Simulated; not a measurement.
Response to strain in BaZrO3

The parent structure is BaZrO₃ in the cubic perovskite structure (space group Pm-3m, No. 221).

```xyz
5
Lattice="4.2272 0.0000 0.0000 0.0000 4.2272 0.0000 0.0000 0.0000 4.2272" Properties=species:S:1:pos:R:3 pbc="T T T"
Ba     0.0000     0.0000     0.0000
Zr     2.1136     2.1136     2.1136
O      2.1136     0.0000     2.1136
O      0.0000     2.1136     2.1136
O      2.1136     2.1136     0.0000
```

Cartesian axes are those of the cell as printed.

Strains are applied to the cell and any free atomic positions relax; under biaxial strain the out-of-plane vector relaxes too.

Method: PBE (plane waves to 420 eV, PAW, no SOC).

Notes on the quantities. energy relative to the base: free energy F.

```csv
"biaxial strain, plane normal [111], relaxed out of plane (%)",energy relative to the base (meV/atom)
-2.5,17.5
-2,?
-1.5,6.2
-1,2.7
-0.5,0.7
0,0.0
```

**Question.** Fit ΔE = Aε² + Bε³ (ε in %) to the rows shown and predict the withheld row.

**Answer.** Least squares on the printed values gives A = 2.68 and B = -0.050 meV/atom (largest residual 0.0 meV/atom); this predicts 11.1 meV/atom, and the run gives 11.1 meV/atom, in agreement.

No phonon test of stability was made.

The program is a code for electronic structure.
